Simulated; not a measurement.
## Energy from pressure between two volumes: GaSb (R3m, 2 atoms in the cell)

```
CELL_PARAMETERS angstrom
      0.00000     3.06525     3.06525
      3.06525     0.00000     3.06525
      3.06525     3.06525     0.00000
ATOMIC_POSITIONS crystal
  Ga 0.00471 0.00471 0.00471
  Sb 0.25000 0.25000 0.25000
```

Method of the run: PBEsol, default PAW files made with PBE (plane waves).

Settings: basis.ecutwfc = 1010 eV; kpoints.mp_grid.grid = 7 7 7; hamiltonian.xc = pbesol; hamiltonian.pseudopotentials = {kind: paw} (the program's default PAW files); scf.occupations.method = fermi_dirac; scf.occupations.width = 0.02 eV. This cutoff ends a ladder whose last two steps agree within 1 meV/atom.

The second cell is the first with its lattice scaled by 0.98, at the same fractional positions.

The starting cell has typed, rounded lattice constants, without a prior relaxation at this level. Its lattice was rescaled by up to half a per cent. One atom was moved a little off its site on purpose. The program's pressure includes its estimate of the finite-basis (Pulay) stress. The first cell's run gives no clean gap (levels at the Fermi energy touch, overlap or are partly filled at this smearing), which alone does not show that the compound is a metal. The second, compressed cell has a gap of 0.28 eV on this k-mesh.

| cell | volume (Å³/atom) | pressure (GPa) | F less the first cell's (meV/atom) |
|---|---|---|---|
| first | 28.8003 | -0.38 | 0.00 |
| second | 27.1067 | 3.00 | ? |

Problem. Estimate the energy of the second cell from the pressures, and the bulk modulus between the two volumes.

Solution. With P = −dF/dV, the trapezoid gives ΔF ≈ −(P₁ + P₂)/2 · ΔV = −(1.310 GPa) · (-1.6936 Å³) = 13.85 meV/atom (1 eV/Å³ = 160.22 GPa). The modulus at fixed fractional positions is B = −ΔP/Δln V = 56 GPa, a mean over the interval. P(V) is curved, so the trapezoid lies high by about |ΔV|³·B·(1 + B′)/(12·V̄²) = 0.90 meV/atom for an assumed B′ = 4, which leaves 12.95 meV/atom. The runs gave 12.73 meV/atom, a miss of 0.22 meV/atom. Cases were kept where this miss is small, so the page shows the method and is no test of it.

Left out of this page: 15 runs of the series outside the window shown, repeating another row's setting, or not comparable.

Keys are those of the program.
